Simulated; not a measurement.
**Effective masses and thermopower of AlAs under load (space group I-4m2)**

```xyz
2
Lattice="0.0000 2.9879 2.6737 2.9879 0.0000 2.6737 2.9879 2.9879 0.0000" Properties=species:S:1:pos:R:3 pbc="T T T"
Al     0.0000     0.0000     0.0000
As     1.4939     1.4939     1.3368
```

Level of theory: PBE with spin-orbit coupling, rigid bands (plane waves, PAW). Condition of this run: biaxial stress in (001) of -4.8 GPa (compression positive) (the target of the relaxation). Geometry: cell and atoms relaxed with PBEsol, then loaded as said.

The band gap comes out as 0.91 eV and the electron conductivity mass (300 K, dilute) is 0.31 (x), 0.31 (y), 2.2 (z) mₑ. The hole conductivity mass (300 K, dilute) is 0.52 (x), 0.52 (y), 0.156 (z) mₑ and the effective density of states N_c (300 K) is 1.4e19 cm⁻³. The effective density of states N_v (300 K) comes out as 4.5e18 cm⁻³ and the density-of-states mass, electrons is 0.68 mₑ. The density-of-states mass, holes is 0.32 mₑ. The Seebeck coefficient, n-type 1e19 cm⁻³, 300 K, mean of x, y and z, is -241 μV/K. The Seebeck coefficient, p-type 1e19 cm⁻³, 300 K, mean of x, y and z, comes out as 179 μV/K.

Rigid bands; masses and Seebeck coefficients take one relaxation time τ for all states and one kind of carrier; polarons and phonon drag are left out. Geometry: cell and atoms relaxed with PBEsol.
